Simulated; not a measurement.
## BeTe, response to strain

Consider BeTe in the zinc blende structure (space group F-43m, No. 216; a = 5.554 Å).

Strains are applied to the cell and any free atomic positions relax.

Level of theory: plane-wave PAW DFT at the LDA level (unnamed code 420 eV), scalar-relativistic without spin-orbit coupling.

Candidates:
(a) isotropic strain −0.50 %
(b) isotropic strain +1.50 %
(c) isotropic strain −2.50 %
(d) isotropic strain +3.00 %

Notes on the quantities. energy relative to the base: free energy F.

Q: Order them by energy relative to the base, lowest first.

A: (a) isotropic strain −0.50 % (+1.0 meV/atom), (b) isotropic strain +1.50 % (+8.2 meV/atom), (c) isotropic strain −2.50 % (+26 meV/atom), (d) isotropic strain +3.00 % (+32 meV/atom)

No phonon test of stability was made.
